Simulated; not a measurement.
BP under load (space group Imm2), PBEsol with spin-orbit coupling, rigid bands run with an electronic-structure code. Condition of this run: uniaxial stress along [110] of 2 GPa (compression positive) (the target of the relaxation). Band gap 1.05 eV, N_c = 3.04e19 cm⁻³ and N_v = 1.26e19 cm⁻³ at 300 K, conductivity masses along z (a = (-0.01, 2.25, 2.26) Å; b = (2.25, -0.01, 2.26) Å; c = (2.25, 2.25, 0.00) Å) of 0.256 mₑ (electrons) and 0.383 mₑ (holes). Take k_BT = 0.02585 eV.

A film of it is 3 nm thick, with its normal along the direction named. Estimate the confinement energies in an infinite well.

ħ²π²/(2m t²) = 0.376 eV·nm²/(m/mₑ × t²) gives 163 meV for electrons and 109 meV for holes, so the gap would widen to about 1.32 eV. Finite barriers and nonparabolic bands lower this, and with several valleys or bands the heaviest mass along the normal sets the lowest level, not this average.

What built-in voltage has an abrupt junction with N_A = 1e16 and N_D = 1e17 cm⁻³, all dopants ionised?

V_bi = E_g/e − (k_BT/e) ln(N_c N_v/(N_A N_D)) = 1.05 − 0.02585 × 12.86 = 0.72 V, for the computed gap.

Find the intrinsic carrier density and the intrinsic Fermi level.

n_i = √(N_c N_v) exp(−E_g/2k_BT) = 1.96e19 × exp(−20.31) = 3.0e10 cm⁻³. The level lies (k_BT/2) ln(N_v/N_c) = -11 meV from mid-gap (positive towards the conduction band). Each 0.1 eV added to the gap lowers n_i by a factor of 6.9.

Rigid bands with the computed gap; masses take one relaxation time for all states.
